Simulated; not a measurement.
Wall time of one geometry of pentacene (C22H14) on 1 x GB300 with 34 host threads. Gaussian bases, an otherwise idle machine. The density functionals use the program's default integral fits, RI-MP2 the def2-universal-jkfit and cc-pVTZ-RIFIT sets and a frozen core; small jobs can leave threads idle. Runs that failed, didn't converge or took under half a second are not listed.

```
level/basis         basis functions          asked for    time
------------------  ---------------  -----------------  ------
RI-MP2/cc-pVTZ                  856             energy   3.8 s
PBE/def2-TZVPD                  940  energy and forces  10.0 s
PBE0/def2-TZVPD                 940  energy and forces    15 s
r2SCAN/def2-TZVPD               940  energy and forces    17 s
wB97M-V/def2-TZVPD              940  energy and forces    34 s
```
